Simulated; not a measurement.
Starting geometry of a relaxation of a model of amorphous Si30N36C3, as a machine-learned potential (CHGNet) left it. It is a model cell: composition and starting density were chosen by hand, and all elements were melted together.

```
CELL_PARAMETERS angstrom
      9.16785     0.00000     0.00000
      0.00000     9.16785     0.00000
      0.00000     0.00000     9.16785
ATOMIC_POSITIONS crystal
  Si 0.75032 0.66408 0.92953
  Si 0.97476 0.51724 0.39003
  Si 0.24157 0.53795 0.60390
  Si 0.59588 0.52749 0.19879
  Si 0.30368 0.22054 0.60965
  Si 0.52489 0.45275 0.72556
  Si 0.79794 0.99244 0.04536
  Si 0.26538 0.81165 0.43491
  Si 0.10636 0.95566 0.56405
  Si 0.65628 0.13117 0.29436
  Si 0.95512 0.70220 0.09130
  Si 0.88252 0.72239 0.63127
  Si 0.50470 0.61011 0.43988
  Si 0.81448 0.02314 0.53633
  Si 0.51691 0.97415 0.54783
  Si 0.83353 0.39001 0.65976
  Si 0.04993 0.46475 0.88468
  Si 0.76957 0.79612 0.31050
  Si 0.65396 0.14874 0.78187
  Si 0.14347 0.75762 0.81580
  Si 0.06568 0.19251 0.35577
  Si 0.13599 0.02051 0.05156
  Si 0.48236 0.04530 0.04332
  Si 0.61645 0.76071 0.63271
  Si 0.32772 0.09684 0.31294
  Si 0.26765 0.53337 0.28699
  Si 0.26348 0.70727 0.08474
  Si 0.31412 0.01621 0.80459
  Si 0.76742 0.34416 0.23915
  Si 0.97765 0.14098 0.80017
  N  0.45517 0.09494 0.69633
  N  0.66729 0.32644 0.72603
  N  0.15524 0.08450 0.22344
  N  0.26047 0.72750 0.26858
  N  0.15961 0.40538 0.01886
  N  0.02826 0.83277 0.68832
  N  0.79155 0.82999 0.50212
  N  0.35426 0.39069 0.66271
  N  0.50090 0.50668 0.89906
  N  0.96952 0.07050 0.97560
  N  0.91507 0.56995 0.96292
  N  0.14696 0.57810 0.76426
  N  0.48206 0.12732 0.21089
  N  0.59597 0.57016 0.59586
  N  0.76419 0.98331 0.23459
  N  0.74958 0.74199 0.76161
  N  0.10772 0.80733 0.01446
  N  0.61585 0.69056 0.30472
  N  0.44541 0.47715 0.31710
  N  0.38706 0.95177 0.41814
  N  0.35091 0.68347 0.54290
  N  0.65092 0.09645 0.96097
  N  0.89502 0.54356 0.56542
  N  0.98271 0.06570 0.46963
  N  0.31928 0.82955 0.82219
  N  0.80837 0.80546 0.03809
  N  0.24712 0.21871 0.43467
  N  0.92732 0.67384 0.27758
  N  0.95282 0.34108 0.31876
  N  0.96852 0.32797 0.78152
  N  0.30172 0.08496 0.97420
  N  0.49983 0.86125 0.01602
  N  0.15528 0.50323 0.43854
  N  0.16556 0.09624 0.70544
  N  0.64894 0.09453 0.48080
  N  0.81850 0.07404 0.71917
  C  0.38834 0.79338 0.95959
  C  0.59407 0.55404 0.99545
  C  0.21641 0.50724 0.09895
```

Level of theory: PBE, scalar-relativistic without spin-orbit coupling (plane waves to 420 eV, PAW). Sampling: the zone centre alone; Fermi-Dirac width 0.02 eV; no spin polarisation. The cell may change its shape at fixed volume.

Bonds are counted up to Si-Si 2.60 Å, Si-N 2.24 Å, Si-C 2.19 Å, N-N 1.70 Å, N-C 1.76 Å, C-C 1.78 Å. Two cations that share two anions don't count as bonded, nor two that share one unless they lie closer than Si-Si 2.38 Å, Si-C 2.00 Å, C-C 1.63 Å.

Problem. What does the relaxation do?

Solution. The energy falls by 68 meV/atom in 32 steps, and the largest force component goes from 1.83 to 0.024 eV/Å. The calculation finished and met its thresholds. Stress components of up to 3.8 GPa stay. Mean coordination at one set of cut-offs (metal atoms count anions alone where O, N, F or Cl are present): Si 3.93 to 3.97, N 3.03 to 3.00, C 3.00 to 3.00. A later run seeded with moments lost them.

Problem. Which 12 atoms move most, and how (Å, apart from the cell's own change and a common shift)?

Solution. 
| atom | dx | dy | dz |
|---|---|---|---|
| Si14 | 0.06 | 1.21 | 0.03 |
| Si29 | 0.27 | -0.08 | -0.52 |
| C69 | -0.40 | 0.01 | 0.20 |
| Si11 | 0.22 | -0.21 | 0.09 |
| N35 | -0.13 | -0.17 | 0.18 |
| N62 | -0.24 | 0.01 | 0.05 |
| N65 | 0.01 | 0.19 | -0.12 |
| N37 | -0.12 | -0.18 | 0.00 |
| N44 | -0.15 | 0.14 | 0.06 |
| Si4 | 0.02 | -0.16 | 0.13 |
| N39 | 0.03 | -0.15 | 0.13 |
| N41 | 0.14 | 0.08 | -0.12 |
